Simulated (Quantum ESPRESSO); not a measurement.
Output of a Quantum ESPRESSO run (abridged):

```
     Message from routine setup:
     using ibrav=0 with symmetry is DISCOURAGED, use correct ibrav instead
     G-vector sticks info
     --------------------
     sticks:   dense  smooth     PW     G-vecs:    dense   smooth      PW
     Sum        4145    2063    617               141701    50017    8095

     bravais-lattice index     =            0
     lattice parameter (alat)  =      15.8286  a.u.
     unit-cell volume          =    1465.6968 (a.u.)^3
     number of atoms/cell      =           12
     number of atomic types    =            3
     number of electrons       =       116.00
     number of Kohn-Sham states=           70
     kinetic-energy cutoff     =      40.0000  Ry
     charge density cutoff     =     320.0000  Ry
     scf convergence threshold =      1.0E-10
     mixing beta               =       0.7000
     number of iterations used =            8  plain     mixing
     Exchange-correlation= SLA  PW   PSX  PSC
                           (   1   4  10   8   0   0   0)

     crystal axes: (cart. coord. in units of alat)
               a(1) = (   1.000000   0.000000   0.000000 )
               a(2) = (   0.000000   0.329449   0.560921 )
               a(3) = (   0.000000  -0.329449   0.560921 )

     reciprocal axes: (cart. coord. in units 2 pi/alat)
               b(1) = (  1.000000  0.000000 -0.000000 )
               b(2) = ( -0.000000  1.517683  0.891391 )
               b(3) = (  0.000000 -1.517683  0.891391 )

     ./hf_pbesol_v1.uspp.F.UPF
     Pseudo is Ultrasoft + core correction, Zval = 12.0
     Using radial grid of  921 points,  8 beta functions with:
     Q(r) pseudized with  6 coefficients,  rinner =    1.200   1.200   1.200
                                                       1.200   1.200   1.200
                                                       1.200

     ./nb_pbesol_v1.uspp.F.UPF
     Pseudo is Ultrasoft + core correction, Zval = 13.0
   [... lines left out ...]
         6        Nb     tau(   6) = (  0.7257200  0.9999300  0.9999300  )
         7        Nb     tau(   7) = (  0.0000000  0.6618900  0.1681100  )
         8        Nb     tau(   8) = (  0.0000000  0.1681100  0.6618900  )
         9        Si     tau(   9) = (  0.0000000  0.1661200  0.1661200  )
        10        Si     tau(  10) = (  0.5000000  0.3703800  0.8120600  )
        11        Si     tau(  11) = (  0.5000000  0.8120600  0.3703800  )
        12        Si     tau(  12) = (  0.5000000  0.8133200  0.8133200  )

     number of k points=    48  Fermi-Dirac smearing, width (Ry)=  0.0073
                       cart. coord. in units 2pi/alat
        k(    1) = (   0.0000000   0.0000000   0.0000000), wk =   0.0102041
        k(    2) = (   0.0000000  -0.2168119   0.1273416), wk =   0.0408163
        k(    3) = (   0.0000000  -0.4336238   0.2546832), wk =   0.0408163
   [... 45 lines left out ...]

     Dense  grid:   141701 G-vectors     FFT dimensions: (  96,  60,  60)

     Smooth grid:    50017 G-vectors     FFT dimensions: (  64,  45,  45)

     Initial potential from superposition of free atoms

     starting charge     107.9875, renormalised to     116.0000

     negative rho (up, down):  4.626E-01 0.000E+00
     Self-consistent Calculation

     iteration #  1     ecut=    40.00 Ry     beta= 0.70
     Davidson diagonalization with overlap

---- Real-time Memory Report at c_bands before calling an iterative solver
           923 MiB given to the printing process from OS
           438 MiB allocation reported by mallinfo(arena+hblkhd)
------------------
     ethr =  1.00E-02,  avg # of iterations =  3.2

     negative rho (up, down):  4.317E-01 0.000E+00

     total energy              =   -1121.09144470 Ry
     estimated scf accuracy    <      34.35862865 Ry

     iteration #  2     ecut=    40.00 Ry     beta= 0.70
     Davidson diagonalization with overlap

---- Real-time Memory Report at c_bands before calling an iterative solver
          1289 MiB given to the printing process from OS
           459 MiB allocation reported by mallinfo(arena+hblkhd)
------------------
     ethr =  1.00E-02,  avg # of iterations =  7.2

     negative rho (up, down):  4.320E-01 0.000E+00

     total energy              =   -1117.66817136 Ry
   [... lines left out ...]
     estimated scf accuracy    <      43.23204723 Ry

   [... 15 blocks of this kind left out ...]

     iteration # 19     ecut=    40.00 Ry     beta= 0.70
     Davidson diagonalization with overlap

---- Real-time Memory Report at c_bands before calling an iterative solver
          1291 MiB given to the printing process from OS
           471 MiB allocation reported by mallinfo(arena+hblkhd)
------------------
     ethr =  6.18E-13,  avg # of iterations =  4.6

     negative rho (up, down):  4.529E-01 0.000E+00

     total energy              =   -1144.44094789 Ry
     estimated scf accuracy    <          1.3E-10 Ry

     iteration # 20     ecut=    40.00 Ry     beta= 0.70
     Davidson diagonalization with overlap

---- Real-time Memory Report at c_bands before calling an iterative solver
          1291 MiB given to the printing process from OS
           471 MiB allocation reported by mallinfo(arena+hblkhd)
------------------
     ethr =  1.09E-13,  avg # of iterations =  2.5

     negative rho (up, down):  4.529E-01 0.000E+00
     End of self-consistent calculation

          k = 0.0000 0.0000 0.0000 (  6237 PWs)   bands (ev):

   -47.2037 -47.1927 -47.1273 -47.1216 -39.6251 -39.5852 -39.4749 -39.3534
   -16.4062 -16.1592 -16.0207 -16.0110 -15.9799 -15.9402 -15.9387 -15.9213
   -15.9200 -15.9092 -15.8413 -15.8209 -15.7735 -15.7061 -15.6600 -15.6404
   -15.5865 -15.5715 -15.5203 -15.5048 -15.4508 -15.3002 -15.2614 -14.9347
     3.2410   6.1169   8.2358   8.3366   8.6739   8.9476  10.3447  10.4050
    10.6664  11.8181  11.8222  12.0527  12.1053  12.2235  12.4258  12.4291
    12.6056  13.0307  13.1935  13.5273  13.9197  14.0245  14.3151  14.3985
    14.5926  15.0441  15.1591  15.2444  15.5474  15.6460  15.7216  15.8854
    16.2146  16.2995  16.4028  16.6685  17.3319  17.3570

     occupation numbers
     1.0000   1.0000   1.0000   1.0000   1.0000   1.0000   1.0000   1.0000
     1.0000   1.0000   1.0000   1.0000   1.0000   1.0000   1.0000   1.0000
     1.0000   1.0000   1.0000   1.0000   1.0000   1.0000   1.0000   1.0000
     1.0000   1.0000   1.0000   1.0000   1.0000   1.0000   1.0000   1.0000
     1.0000   1.0000   1.0000   1.0000   1.0000   1.0000   1.0000   1.0000
     1.0000   1.0000   1.0000   1.0000   1.0000   1.0000   1.0000   1.0000
     1.0000   1.0000   1.0000   1.0000   0.9994   0.9984   0.9718   0.9375
     0.6828   0.0230   0.0074   0.0032   0.0002   0.0001   0.0000   0.0000
     0.0000   0.0000   0.0000   0.0000   0.0000   0.0000

          k = 0.0000-0.2168 0.1273 (  6252 PWs)   bands (ev):

   -47.2035 -47.1925 -47.1274 -47.1218 -39.6224 -39.5853 -39.4715 -39.3599
   -16.3593 -16.1533 -16.0366 -16.0338 -16.0024 -15.9600 -15.9316 -15.9262
   -15.8989 -15.8629 -15.8147 -15.7841 -15.7716 -15.7253 -15.6598 -15.6363
   -15.5959 -15.5876 -15.5306 -15.5075 -15.4593 -15.2993 -15.2576 -14.9944
     3.3374   6.1932   7.5432   8.2105   8.8327   9.5115  10.3369  10.6194
    10.8230  11.7290  11.7614  11.9595  12.0829  12.2563  12.4038  12.4909
    12.7393  13.0957  13.1234  13.3794  14.0208  14.0302  14.2704  14.3296
    14.6089  14.9655  14.9841  15.1866  15.4495  15.5674  15.6831  15.9333
   [... lines left out ...]
     the Fermi energy is    14.6693 ev
!    total energy              =   -1144.44094789 Ry
   [... lines left out ...]

     Forces acting on atoms (cartesian axes, Ry/au):

     atom    1 type  1   force =    -0.00196901   -0.00000000    0.00080219
     atom    2 type  1   force =     0.00196901    0.00000000    0.00080219
     atom    3 type  1   force =    -0.00848696    0.00000000    0.00170191
     atom    4 type  1   force =     0.00848696    0.00000000    0.00170191
     atom    5 type  2   force =    -0.00417634    0.00000000   -0.00030629
     atom    6 type  2   force =     0.00417634    0.00000000   -0.00030629
     atom    7 type  2   force =     0.00000000    0.00603905    0.00174088
     atom    8 type  2   force =     0.00000000   -0.00603905    0.00174088
     atom    9 type  3   force =     0.00000000    0.00000000   -0.00006238
     atom   10 type  3   force =     0.00000000   -0.00483448   -0.00516674
     atom   11 type  3   force =     0.00000000    0.00483448   -0.00516674
     atom   12 type  3   force =     0.00000000    0.00000000    0.00251848

     Total force =     0.019479     Total SCF correction =     0.000020

     negative rho (up, down):  4.529E-01 0.000E+00
          total   stress  (Ry/bohr**3)                   (kbar)     P=      -59.87
  -0.00046473   0.00000000   0.00000000          -68.36        0.00        0.00
   0.00000000  -0.00040926   0.00000000            0.00      -60.20        0.00
   0.00000000   0.00000000  -0.00034690            0.00        0.00      -51.03

   JOB DONE.
```

Question: Reconstruct the input of this run.

Answer: Other spellings and defaults could give the same log, and not every line can be read from it. The input that was run (DFT, PBEsol, plane waves, GBRV 1.5 ultrasoft (PBESOL) pseudopotentials):

```fortran
&control
  calculation = 'scf'
  prefix = 'HfNbSi'
  outdir = './out'
  pseudo_dir = './'
  verbosity = 'high'
  tprnfor = .true.
  tstress = .true.
/
&system
  ibrav = 0
  nat = 12
  ntyp = 3
  ecutwfc = 40
  ecutrho = 320
  occupations = 'smearing'
  smearing = 'fermi-dirac'
  degauss = 0.0073499
/
&electrons
  conv_thr = 1.0d-10
  mixing_beta = 0.7
/
ATOMIC_SPECIES
Hf   178.4900  hf_pbesol_v1.uspp.F.UPF
Nb    92.9064  nb_pbesol_v1.uspp.F.UPF
Si    28.0850  si_pbesol_v1.uspp.F.UPF
ATOMIC_POSITIONS crystal
Hf    0.1976700000    0.6674500000    0.6674500000
Hf    0.8023300000    0.6674500000    0.6674500000
Hf    0.3119300000    0.3367500000    0.3367500000
Hf    0.6880700000    0.3367500000    0.3367500000
Nb    0.2742800000    0.9999300000    0.9999300000
Nb    0.7257200000    0.9999300000    0.9999300000
Nb    0.0000000000    0.6618900000    0.1681100000
Nb    0.0000000000    0.1681100000    0.6618900000
Si    0.0000000000    0.1661200000    0.1661200000
Si    0.5000000000    0.3703800000    0.8120600000
Si    0.5000000000    0.8120600000    0.3703800000
Si    0.5000000000    0.8133200000    0.8133200000
K_POINTS automatic
4 7 7  0 0 0
CELL_PARAMETERS angstrom
   8.3761100000     0.0000000000     0.0000000000
   0.0000000000     2.7595050000     4.6983350000
   0.0000000000    -2.7595050000     4.6983350000
```

The starting cell comes from a database of computed structures (which also holds hypothetical and non-ambient phases and stackings), without a prior relaxation at this level. Spin polarisation is off. With a pressure of about -6 GPa the cell is away from its equilibrium volume at this level.
